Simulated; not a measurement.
Start from Mg$_{2}$Si (space group Fm-3m, No. 225; a = 6.326 Å).

Levels (PAW): PBEsol (420 eV, without spin-orbit coupling); r2SCAN (500 eV, no spin-orbit coupling); HSE06 (420 eV, spin-orbit coupling left out).

One geometry, relaxed with PBEsol, under each level:

Notes on the quantities. hole mass: degenerate bands, along [100].

```csv
level,band gap,lowest conduction level above the VBM at special points,electron mass,hole mass,pressure
PBEsol,0.12 eV,X 0.12 eV; U 0.65 eV; K 0.65 eV; L 1.28 eV,"0.58 mₑ along k, 0.18 mₑ across (at X)","0.15, 0.34, 0.34 mₑ (at Γ)",-0.01 GPa
r2SCAN,0.44 eV,X 0.44 eV; U 1.01 eV; K 1.01 eV; L 1.78 eV,"0.56 mₑ along k, 0.19 mₑ across (at X)","0.17, 0.34, 0.34 mₑ (at Γ)",0.33 GPa
HSE06,0.56 eV,X 0.56 eV; U 1.14 eV; K 1.14 eV; Γ 2.57 eV,–,–,–
```

Single points use the geometry relaxed with PBEsol. Their cutoffs differ, which shifts pressures a little. HSE06 gaps are upper bounds (no full band path), and HSE06 levels are given only at Γ, X, U and K, so L is missing there whatever its energy. Effective masses come from finite differences of ±0.01 Å⁻¹. Along k means along the line from Γ to the band edge. Stability against distortions was not tested. A zero or small gap of Mg2Si can be the functional's error rather than a property of the material.
